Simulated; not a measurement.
Cost and result by functional for the adsorption energy of F on the 1x1 (0001) surface of TiB2 (cut with top plane 2 B), one in a 2x2 cell, started at the site 'top B', in the program (plane waves, PAW). Single points on the PBE structure, on one kind of machine; costs are rough ratios of the slab run's core time (references not counted) to the cheapest single point. r2SCAN's cost holds its higher cutoff (500 against 420 eV). The yardstick is r2SCAN, the highest level run here, not a measurement.

Set-up: 45 atoms, 9.5 Å thick at the start under the adsorbate (thin: gaps and levels are the slab's own); mesh 5x5x1; 0.1 eV smearing; dipole correction on; 20 atoms held, the rest relaxed; start symmetry kept, larger cells not searched; no spin, no spin-orbit, no U, no dispersion correction. At the end it is bonded to B. In PBE it is, or lies within 0.03 eV of, the lowest of the starts that converged. These notes are the PBE run's. Adsorption energies are against ½ F2(g). A negative adsorption energy means that the adsorbate is more stable on the surface than in its reference.

| functional | relative cost | adsorption energy (eV) | less r2SCAN (eV) |
|---|---|---|---|
| RPBE | 1 | -3.06 | 0.37 |
| r2SCAN | 2 | -3.43 | 0.00 |
| PBE (the relaxed run's value) | – | -3.25 | 0.18 |

Of the other levels, PBE lies closest to r2SCAN (0.18 eV) and RPBE furthest (0.37 eV). Differences are of unrounded values. Closeness to the yardstick is no proof of accuracy.

The program is a code for electronic structure.
